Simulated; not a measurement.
For TaN (model structure, started from the rocksalt type, Fm-3m, No. 225, 2 atoms in the cell), PBEsol (PAW) gives:

| Quantity | Result |
|---|---|
| lattice parameter a | 4.375 Å |
| cohesive energy | 8.24 eV/atom |

### Question
What does r²SCAN+rVV10 (PAW) give for the same quantities?

### Answer

- lattice constant a: 4.387 Å (goes up by 0.3 %)
- cohesive energy: 7.62 eV/atom (falls by 0.62 eV/atom)

Changes are worked out from the printed values.

Unless a cell is named, each level is at its own relaxed cell (PBEsol 10.46, r²SCAN+rVV10 10.55 Å³/atom).

Levels without +SOC leave out spin–orbit coupling, which shifts energies and cells of such heavy elements.

The program's density-functional and Hartree–Fock values are scalar-relativistic unless marked +SOC, with PAW data made under PBE.

A model structure was made by putting elements into a prototype or built by hand; it is no filed structure, need not be a known phase, and can be a saddle point held by its symmetry.

The program is a first-principles code.
